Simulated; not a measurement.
For brucite Mg(OH)₂ (model structure), LDA (plane waves, PAW) gives:

- lattice constant a = 3.099 Å
- c axis length = 4.442 Å

Task: What does r²SCAN+rVV10 (PAW) give for the same quantities?

Result: 
- lattice constant a: 3.134 Å (goes up by 1.1 %)
- lattice parameter c: 4.611 Å (increases by 3.8 %)

Changes are worked out from the printed values.

Unless a cell is named, each level is at its own relaxed cell (LDA 7.39, r²SCAN+rVV10 7.84 Å³/atom).

The program's density-functional and Hartree–Fock values are scalar-relativistic unless marked +SOC, with PAW data made under PBE.

A model structure was made by putting elements into a prototype or built by hand; here it ended with the formula and space group of a phase in our tables.

The program is a quantum-chemistry and plane-wave code.
